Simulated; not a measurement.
Pair distribution function (N-Ti) of TiN (rock salt; ideal stoichiometry), cell Ti32N32, started from the crystal [in the run: it stayed crystalline; mean temperature 308 K (target 300 K); density 5.31 g/cm³; one k-point, which a denser mesh shifts by -0.2 GPa in pressure and 0.14 eV/Å in forces], from MD at 308 K. Calculation: PBE (plane waves, PAW). Volume per atom 9.68 Å³, mean pressure 0.3 GPa.

(r (Å), g(r)): (1.30, 0.00); (1.34, 0.00); (1.38, 0.00); (1.42, 0.00); (1.46, 0.00); (1.50, 0.00); (1.54, 0.00); (1.58, 0.00); (1.62, 0.00); (1.66, 0.00); (1.70, 0.00); (1.74, 0.00); (1.78, 0.00); (1.82, 0.00); (1.86, 0.00); (1.90, 0.01); (1.94, 0.22); (1.98, 1.10); (2.02, 3.52); (2.06, 7.75); (2.10, 10.8); (2.14, 11.2); (2.18, 8.56); (2.22, 4.72); (2.26, 2.15); (2.30, 0.72); (2.34, 0.18); (2.38, 0.05); (2.42, 0.01); (2.46, 0.00); (2.50, 0.00); (2.54, 0.00); (2.58, 0.00); (2.62, 0.00); (2.66, 0.00); (2.70, 0.00); (2.74, 0.00); (2.78, 0.00); (2.82, 0.00); (2.86, 0.00); (2.90, 0.00); (2.94, 0.00); (2.98, 0.00); (3.02, 0.00); (3.06, 0.00); (3.10, 0.00); (3.14, 0.00); (3.18, 0.00); (3.22, 0.00); (3.26, 0.00); (3.30, 0.00); (3.34, 0.00); (3.38, 0.00); (3.42, 0.01); (3.46, 0.05); (3.50, 0.20); (3.54, 0.73); (3.58, 1.68); (3.62, 3.17); (3.66, 4.38); (3.70, 4.65); (3.74, 3.76); (3.78, 2.31); (3.82, 1.13); (3.86, 0.41); (3.90, 0.11); (3.94, 0.03); (3.98, 0.00); (4.02, 0.00); (4.06, 0.00); (4.10, 0.00); (4.14, 0.00); (4.18, 0.00); (4.22, 0.00)

### Question
From these data, give where the first shell ends and the number of neighbours in it.

### Answer
g is nil from 2.5 to 3.4 Å, so any cut there serves; 6.0 Ti round each N and 6.0 N round each Ti in the shell, from n = 4πρ∫r²g(r)dr, with ρ the number density of the neighbouring species alone (half that of all atoms).
